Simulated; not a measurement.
We consider BaAl4 (I4/mmm, No. 139), described by r²SCAN+rVV10 (plane waves, PAW).

The input as run:

Input:
```yaml
crystal:
  lattice:
    - [-2.2455409225, 2.2455409225, 5.5743591279]
    - [2.2455409225, -2.2455409225, 5.5743591279]
    - [2.2455409225, 2.2455409225, -5.5743591279]
  atoms:
    - { symbol: Ba, position: [0.0, 0.0, 0.0] }
    - { symbol: Al, position: [0.75, 0.25, 0.5] }
    - { symbol: Al, position: [0.25, 0.75, 0.5] }
    - { symbol: Al, position: [0.3808300171, 0.3808300171, 0.0] }
    - { symbol: Al, position: [0.6191699829, 0.6191699829, 0.0] }
basis:
  ecutwfc: 560
  ecutrho_ratio: 4
  xc_grid: 3
kpoints:
  mp_grid: { grid: [18, 18, 18] }
hamiltonian:
  xc: r2scan
  dispersion: rvv10
  pseudopotentials: { kind: paw }
scf:
  occupations: { method: fermi_dirac, width: 0.05 }
output:
  forces: true
  stress: true
  eigenvalues: true
relax:
  f_tol: 0.004
  escape_saddle: false
  max_steps: 80
  cell: { stress_tol: 0.02, fix: [volume] }
```

From the output:

```
Relaxation: its limit of steps is 80 (relax.max_steps)
Crystal: 5 atoms, lattice volume = 112.434 Å³
Basis set: ecut = 560 eV, 3429 PW (Γ), FFT grids on a1+a3, a2+a3, a3, exchange–correlation on 108×108×150 points (27 copies of the dense FFT grid, shifted against one another)
Bands: 16, of which v1, the nominal top of the filled ones, is band 11 counted from 1 (10 counted from 0)
Symmetry: 16 space group operations
Space group: I4/mmm (ITA 139), of the structure as read, at distance tolerance 4.8e-5 Å
k-points: 480 of 5832
Functional: x = r2scan, c = r2scan + rvv10(b = 11.95, C = 0.0093); τ floored in thin density (d = 2e-4 eV/Å³)
SCF iter   1: F=—  HF=-8123.490637 eV  |F-HF|=—  |Δ(HF+E_count)|=         —  Δρ=3.43e-3  dr2=1.81e-2  dr2_τ=1.92e-2
SCF iter   2: F=—  HF=-8123.609487 eV  |F-HF|=—  |Δ(HF+E_count)|=   1.19e-1  Δρ=2.54e-3  dr2=1.15e-2  dr2_τ=1.66e-4
  ...
SCF 1 converged in 7 iterations: F = -8123.609421 eV  dr2 = 1.06e-8
Crystal: 5 atoms, lattice volume = 112.434 Å³
Initial density: handed on by an earlier stage of this run
SCF 2 converged in 5 iterations: F = -8123.610013 eV  dr2 = 3.03e-8
Crystal: 5 atoms, lattice volume = 112.434 Å³
SCF 3 converged in 4 iterations: F = -8123.610191 eV  dr2 = 3.08e-8
Crystal: 5 atoms, lattice volume = 112.434 Å³
SCF iter   4: F=—  HF=-8123.610191 eV  |F-HF|=—  |Δ(HF+E_count)|=  2.06e-10  Δρ=1.34e-7  dr2=4.17e-11  dr2_τ=9.72e-13
SCF iter   5: F=-8123.610191 eV  HF=-8123.610191 eV  |F-HF|=2.73e-12  |Δ(HF+E_count)|=  4.55e-12  Δρ=4.43e-8  dr2=3.65e-12  dr2_τ=1.32e-13
SCF 4 converged in 5 iterations: F = -8123.610191 eV  dr2 = 3.65e-12
SCF converged after 5 iterations
Free energy (F): -8123.610191 eV
Internal energy: -8123.600547 eV  (E = F + TS)
E sigma→0 (E₀):  -8123.605369 eV
Fermi energy:    7.838630 eV
--- Forces (eV/Å), atoms counted from 1 ---
  atom   1  Ba    -0.00000000     0.00000000     0.00000000
  atom   2  Al     0.00000000     0.00000000     0.00000000
  atom   3  Al    -0.00000000     0.00000000     0.00000000
  atom   4  Al     0.00000000     0.00000000    -0.00053727
  atom   5  Al     0.00000000     0.00000000     0.00053727
--- Stress (GPa, compression-positive) ---
        2.471422       0.000000       0.000000
        0.000000       2.471422       0.000000
       -0.000000       0.000000       2.478076
  P = ⅓ Tr σ = 2.4736 GPa (24.736 kbar)
```

The cell is one volume of an energy–volume scan, off the minimum.

The PAW data were made under PBE.

The program is a first-principles code.
